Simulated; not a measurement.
Starting geometry of a relaxation of a model of amorphous In24O41Nb2, as a machine-learned potential (CHGNet) left it. It is a model cell: composition and starting density were chosen by hand, and all elements were melted together.

```
CELL_PARAMETERS angstrom
      9.81335     0.00000     0.00000
      0.00000     9.81335     0.00000
      0.00000     0.00000     9.81335
ATOMIC_POSITIONS crystal
  In 0.86693 0.60156 0.10602
  In 0.20008 0.40580 0.97224
  In 0.15679 0.68552 0.72103
  In 0.27338 0.06595 0.18345
  In 0.85337 0.16698 0.63075
  In 0.46640 0.89975 0.77600
  In 0.81587 0.86535 0.88257
  In 0.00458 0.66176 0.41067
  In 0.36972 0.77213 0.44491
  In 0.70980 0.86631 0.51787
  In 0.19165 0.02437 0.50850
  In 0.50193 0.58090 0.00130
  In 0.65748 0.20049 0.20295
  In 0.12668 0.37698 0.57276
  In 0.00121 0.32931 0.27571
  In 0.56074 0.85646 0.16359
  In 0.88409 0.25678 0.96446
  In 0.22018 0.74347 0.08452
  In 0.94326 0.94458 0.21837
  In 0.79767 0.53739 0.72521
  In 0.32882 0.40438 0.30316
  In 0.45982 0.52415 0.64426
  In 0.63972 0.55340 0.35928
  In 0.49637 0.17527 0.49527
  O  0.64409 0.62911 0.15111
  O  0.02355 0.73287 0.18927
  O  0.57906 0.78732 0.37118
  O  0.67463 0.30371 0.01867
  O  0.78869 0.32263 0.76853
  O  0.33174 0.84628 0.23610
  O  0.28013 0.00174 0.79570
  O  0.98246 0.41958 0.07002
  O  0.40704 0.97900 0.53738
  O  0.05679 0.08909 0.65260
  O  0.56011 0.08794 0.83718
  O  0.95588 0.28568 0.48410
  O  0.10648 0.04483 0.31764
  O  0.52172 0.31223 0.65352
  O  0.37870 0.72566 0.67637
  O  0.69795 0.08852 0.50327
  O  0.82645 0.65110 0.90356
  O  0.39622 0.31525 0.93263
  O  0.87698 0.06985 0.84938
  O  0.21145 0.27595 0.17080
  O  0.12817 0.96492 0.04535
  O  0.88421 0.84288 0.40659
  O  0.85172 0.51887 0.31133
  O  0.28789 0.24194 0.46719
  O  0.99096 0.57115 0.62207
  O  0.33184 0.53580 0.12315
  O  0.49534 0.06658 0.19847
  O  0.87075 0.16814 0.18541
  O  0.42108 0.55815 0.42677
  O  0.16172 0.79170 0.51176
  O  0.76566 0.90335 0.09341
  O  0.67126 0.84698 0.72378
  O  0.02873 0.84910 0.80489
  O  0.13411 0.48227 0.37400
  O  0.09348 0.22968 0.89608
  O  0.55450 0.33501 0.33334
  O  0.66709 0.59237 0.56801
  O  0.16244 0.61711 0.92542
  O  0.25308 0.46957 0.71132
  O  0.45073 0.79350 0.97972
  O  0.58136 0.50455 0.82769
  Nb 0.55911 0.27530 0.84819
  Nb 0.10365 0.03099 0.84774
```

These are PBE, scalar-relativistic without spin-orbit coupling (plane waves to 420 eV, PAW) values and carry that method's errors. Sampling: the zone centre alone; Fermi-Dirac width 0.02 eV; no spin polarisation. The cell may change its volume and shape.

Neighbours within In-In 3.12 Å, In-O 2.64 Å, In-Nb 3.12 Å, O-O 1.58 Å, O-Nb 2.53 Å, Nb-Nb 3.12 Å count as bonded. Two cations that share two anions don't count as bonded, nor two that share one unless they lie closer than In-In 3.04 Å, In-Nb 3.04 Å, Nb-Nb 3.04 Å.

Question: What does the relaxation do?

Answer: The energy falls by 12 meV/atom in 11 steps, and the largest force component goes from 0.75 to 0.024 eV/Å. The run converged. The volume changes by -0.3 %, to 942.0 Å³ (the energy change holds a step of up to some meV/atom where a fresh plane-wave basis is taken at the new cell). Stress components of up to 0.0 GPa stay. Mean coordination at one set of cut-offs (metal atoms count anions alone where O, N, F or Cl are present): In 5.42 to 5.50, O 3.46 to 3.51, Nb 6.00 to 6.00.

Question: Which 6 atoms move most, and how (Å, apart from the cell's own change and a common shift)?

Answer: 
```json
[
 {"atom": "O33", "dx": "-0.19", "dy": "0.07", "dz": "-0.50"},
 {"atom": "O45", "dx": "0.37", "dy": "0.04", "dz": "-0.21"},
 {"atom": "O34", "dx": "0.12", "dy": "0.36", "dz": "0.02"},
 {"atom": "O40", "dx": "-0.10", "dy": "-0.14", "dz": "0.30"},
 {"atom": "O31", "dx": "0.17", "dy": "0.14", "dz": "-0.25"},
 {"atom": "O55", "dx": "0.10", "dy": "-0.30", "dz": "0.01"}
]
```
